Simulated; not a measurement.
NiAs-type NiAs: bulk modulus by level of theory

No measured value is used here.

```tsv
level (code)	value (GPa)	cell (Å³/atom)
LDA	166	13.49
BLYP	(withheld)	15.53
PBE	133	14.52
PBEsol	154	13.87
revPBE	126	14.78
PBE-D3(BJ)	(withheld)	13.98
PBEsol-D3(BJ)	167	13.42
r²SCAN	(withheld)	14.09
r²SCAN-D4	152	13.94
```

Q: Some entries are withheld; supply them.

A: 
- BLYP, value (GPa): 109
- PBE-D3(BJ), value (GPa): 146
- r²SCAN, value (GPa): 148

The crystal itself was run without spin with LDA, BLYP, PBE, PBEsol, revPBE, PBE-D3(BJ), PBEsol-D3(BJ), r²SCAN, r²SCAN-D4; a magnetic state was not tried in these runs. Each level is taken at its own relaxed cell. Cutoffs differ between the levels. The program's density-functional and Hartree–Fock values are scalar-relativistic unless marked +SOC, with PAW data made under PBE.
